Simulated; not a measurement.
A self-consistent single point of YIn2Ni (Cmcm, 8 atoms in the cell) with the unnamed code

Level of theory: LDA (PW92), PAW files made with PBE (plane waves; the unnamed code).

Input as run:

Unnamed-code input:
```yaml
crystal:
  lattice:
    - [2.15117700, -5.18740100, 0.00000000]
    - [2.15117700, 5.18740100, 0.00000000]
    - [0.00000000, 0.00000000, 7.24296700]
  atoms:
    - { symbol: Y, position_ang: [2.15117700, -4.47921702, 5.43222525] }
    - { symbol: Y, position_ang: [2.15117700, 4.47921702, 1.81074175] }
    - { symbol: In, position_ang: [2.15117700, -1.49822516, 6.88067379] }
    - { symbol: In, position_ang: [2.15117700, 1.49822516, 0.36229321] }
    - { symbol: In, position_ang: [2.15117700, 1.49822516, 3.25919029] }
    - { symbol: In, position_ang: [2.15117700, -1.49822516, 3.98377671] }
    - { symbol: Ni, position_ang: [2.15117700, 2.98555677, 5.43222525] }
    - { symbol: Ni, position_ang: [2.15117700, -2.98555677, 1.81074175] }
kpoints:
  mp_grid: { grid: [6, 6, 4] }
hamiltonian:
  xc: lda
  pseudopotentials: { paw: { folder: ./paw }, kind: paw }
scf:
  occupations: { method: gaussian, width: 0.2 }
output:
  forces: true
  eigenvalues: true
  stress: true
```

The program printed (abridged):

```
WARN basis.ecutwfc = 420 eV, the default
WARN dft: RAYON_NUM_THREADS=1 ignored (pool sized by the plan → 1); use --threads N
Pseudopotentials: kind: paw
Pseudopotential: Y, paw, valence charge 11
Pseudopotential: In, paw, valence charge 13
Pseudopotential: Ni, paw, valence charge 18
Crystal: 8 atoms, lattice volume = 161.649 Å³
Basis set: ecut = 420 eV, 3171 PW (Γ)
Bands: 66, of which v1, the nominal top of the filled ones, is band 55 counted from 1 (54 counted from 0)
Symmetry: 8 space group operations
Space group: Cmcm (ITA 63), of the structure as read, at distance tolerance 5.4e-5 Å
k-points: 39 of 144
PAW frozen core: Y, regenerated for the run's functional, and the local potential with it
PAW frozen core: In, regenerated for the run's functional, and the local potential with it
PAW frozen core: Ni, regenerated for the run's functional, and the local potential with it
Initial density: superposition of atomic densities (chi_scale 0.1, normalization cell, long waves kept (reshape's long-wave potential 0.00 eV rms))
Initial wavefunctions: pseudopotential atomic-orbital guess
Eigensolver: davidson
Functional: x = slater, c = lda
SCF iter   1: F=—  HF=-40872.933983 eV  |F-HF|=—  |Δ(HF+E_count)|=         —  Δρ=4.56e-2  dr2=6.16e0  ethr=3.10e-3  ⟨swp⟩=6.2  Hψ=9326  notcnv=0
all-band conjugate gradients solve this SCF's bands
preconditioner: auto → Kerker (q_TF=auto, 2.559 Å⁻¹)
SCF iter   2: F=—  HF=-40871.596757 eV  |F-HF|=—  |Δ(HF+E_count)|=    1.34e0  Δρ=2.31e-2  dr2=1.83e0  ethr=3.10e-3  ⟨swp⟩=2.0  Hψ=4767  notcnv=0  defer=140
SCF iter   3: F=—  HF=-40871.135234 eV  |F-HF|=—  |Δ(HF+E_count)|=   4.62e-1  Δρ=8.97e-3  dr2=2.38e-1  ethr=1.66e-3  ⟨swp⟩=2.0  Hψ=3472  notcnv=0  defer=140
SCF iter   4: F=—  HF=-40871.087668 eV  |F-HF|=—  |Δ(HF+E_count)|=   4.76e-2  Δρ=5.73e-3  dr2=3.75e-2  ethr=2.16e-4  ⟨swp⟩=2.1  Hψ=3629  notcnv=0  defer=130
SCF iter   5: F=—  HF=-40871.085451 eV  |F-HF|=—  |Δ(HF+E_count)|=   2.22e-3  Δρ=8.32e-4  dr2=1.27e-3  ethr=3.41e-5  ⟨swp⟩=2.0  Hψ=2693  notcnv=0  defer=130
SCF iter   6: F=—  HF=-40871.085010 eV  |F-HF|=—  |Δ(HF+E_count)|=   4.41e-4  Δρ=1.26e-4  dr2=4.01e-5  ethr=1.16e-6  ⟨swp⟩=2.0  Hψ=4505  notcnv=0  defer=130
SCF iter   7: F=—  HF=-40871.085005 eV  |F-HF|=—  |Δ(HF+E_count)|=   4.68e-6  Δρ=7.51e-5  dr2=1.28e-5  ethr=3.65e-8  ⟨swp⟩=2.0  Hψ=4610  notcnv=0  defer=130
SCF iter   8: F=—  HF=-40871.085002 eV  |F-HF|=—  |Δ(HF+E_count)|=   3.58e-6  Δρ=1.98e-5  dr2=8.62e-7  ethr=1.17e-8  ⟨swp⟩=2.0  Hψ=3179  notcnv=0  defer=130
SCF iter   9: F=-40871.085001 eV  HF=-40871.085001 eV  |F-HF|=1.98e-8  |Δ(HF+E_count)|=   1.91e-7  Δρ=4.94e-6  dr2=3.93e-8  ethr=9.09e-11  ⟨swp⟩=10.7  Hψ=12157  notcnv=0
SCF 1 converged in 9 iterations: F = -40871.085001 eV  dr2 = 3.93e-8
SCF converged after 9 iterations
Free energy (F): -40871.085001 eV
Harris-Foulkes:  -40871.085001 eV  (|F-HF|=1.98e-8)
Internal energy: -40871.022222 eV  (E = F + TS)
E sigma→0 (E₀):  -40871.053612 eV
Entropy (-TS):   -0.062779 eV (-7.847 meV/atom)
Fermi energy:    12.903488 eV
--- Per-component energies (eV) ---
  E_band       = -857.732863
  E_kinetic    = 2205.112025
  E_local      = -12986.842807  (includes V_loc(G=0)·N_el)
  E_nonlocal   = 1153.728209
  E_hartree    = 6121.544791
  E_xc         = -1153.332302
  E_vxc        = -1072.088261  (∫ρ·V_xc dr)
  E_paw        = -24889.221776  (= ΣΔE_a)
  E_vpaw       = -2400.725144  (= ΣTr[D̂ρ^β])
  E_aug_tail   = 0.001954  (compensation charges beyond the density's cutoff)
  E_ewald      = -11324.677866
  E_core_change = 2.665551  (= ΣΔE_core)
  E_smearing   = -0.062779  (= −TS)
  E_closure    = -0.000000  (closes the sum)
  Σ components = -40871.085001   (vs F -40871.085001, Δ=0.00e0)
--- Forces (eV/Å), atoms counted from 1 ---
  atom   1  Y      0.00000000    -0.02271841    -0.00000000
  atom   2  Y      0.00000000     0.02271841     0.00000000
  atom   3  In     0.00000000     0.01466351     0.04557950
  atom   4  In     0.00000000    -0.01466351    -0.04557950
  atom   5  In     0.00000000    -0.01466351     0.04557950
  atom   6  In    -0.00000000     0.01466351    -0.04557950
  atom   7  Ni     0.00000000    -0.00336924    -0.00000000
  atom   8  Ni     0.00000000     0.00336924     0.00000000
  max |Σ_I F_I| component: 6.94e-18 eV/Å
--- Stress (GPa, compression-positive) ---
       -4.160271       0.000000      -0.000000
        0.000000      -3.615100      -0.000000
       -0.000000      -0.000000      -3.888428
  P = ⅓ Tr σ = -3.8879 GPa (-38.879 kbar)
  The stress holds the Pulay correction. Without it, at fixed plane waves, as pw.x and ABINIT print it: P = -3.9098 GPa
--- Band table (eV; the first three rows and the last of 39) ---
  k-point 0: bands = ["-89.1778", "-89.1778", "-50.0523", "-50.0522", "-50.0175", "-50.0175", "-49.9729", "-49.9729", "-29.7044", "-29.6962", "-9.8939", "-9.7622", "-9.7407", "-9.7289", "-9.7254", "-9.7247", "-1.6095", "-1.5454", "-1.4979", [...]
  k-point 1: bands = ["-89.1778", "-89.1778", "-50.0523", "-50.0523", "-50.0175", "-50.0175", "-49.9729", "-49.9729", "-29.7032", "-29.6974", "-9.8773", "-9.7880", "-9.7385", "-9.7276", "-9.7229", "-9.7220", "-1.5899", "-1.5312", "-1.4995", [...]
  k-point 2: bands = ["-89.1778", "-89.1778", "-50.0523", "-50.0523", "-50.0175", "-50.0175", "-49.9729", "-49.9729", "-29.7003", "-29.7003", "-9.8353", "-9.8353", "-9.7330", "-9.7330", "-9.7199", "-9.7199", "-1.5480", "-1.5480", "-1.4638", [...]
  k-point 38: bands = ["-89.1778", "-89.1778", "-50.0523", "-50.0523", "-50.0175", "-50.0175", "-49.9729", "-49.9729", "-29.7001", "-29.7001", "-9.8368", "-9.8368", "-9.7326", "-9.7326", "-9.7250", "-9.7250", "-1.5796", "-1.5796", "-1.5135", [...]
```

The run converged in 9 iterations.

The starting cell comes from a database of computed structures (which also holds hypothetical and non-ambient phases and stackings), without a prior relaxation at this level. Its lattice was rescaled by a random factor within 2.5 % of one. Spin polarisation is off. With a pressure of about -4 GPa the cell is away from its equilibrium volume at this level. The unnamed code's pressure includes its estimate of the finite-basis (Pulay) stress.
